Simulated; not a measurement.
ZnS under load (space group I-4m2), PBE with spin-orbit coupling, rigid bands. Condition of this run: biaxial stress in (001) of -3 GPa (compression positive) (the target of the relaxation). Band gap 1.94 eV, N_c = 1.87e18 cm⁻³ and N_v = 1.10e19 cm⁻³ at 300 K, conductivity masses along z (a = (0.00, 2.77, 2.56) Å; b = (2.77, 0.00, 2.56) Å; c = (2.77, 2.77, 0.00) Å) of 0.182 mₑ (electrons) and 0.389 mₑ (holes). Take k_BT = 0.02585 eV.

### Question
What thermal injection velocity √(2k_BT/πm) limits a ballistic channel along the direction named?

### Answer
1.26e7 cm/s for electrons and 8.63e6 cm/s for holes, a ratio of √(m_h/m_e) = 1.46, for dilute carriers.

### Question
A film of it is 3 nm thick, with its normal along the direction named. Estimate the confinement energies in an infinite well.

### Answer
ħ²π²/(2m t²) = 0.376 eV·nm²/(m/mₑ × t²) gives 230 meV for electrons and 107 meV for holes, so the gap would widen to about 2.28 eV. Finite barriers and nonparabolic bands lower this, and where several valleys or bands are degenerate at the edge, the heaviest mass along the normal sets the lowest level, not this average. Bands split by the load need their offsets too.

### Question
Find the intrinsic carrier density and the intrinsic Fermi level.

### Answer
n_i = √(N_c N_v) exp(−E_g/2k_BT) = 4.54e18 × exp(−37.52) = 2.3e2 cm⁻³. The level lies (k_BT/2) ln(N_v/N_c) = 23 meV from mid-gap (positive towards the conduction band). Each 0.1 eV added to the gap lowers n_i by a factor of 6.9.

Rigid bands with the computed gap, which PBE underestimates, so the real intrinsic density is far lower; masses take one relaxation time for all states. Geometry: cell and atoms relaxed with PBEsol.
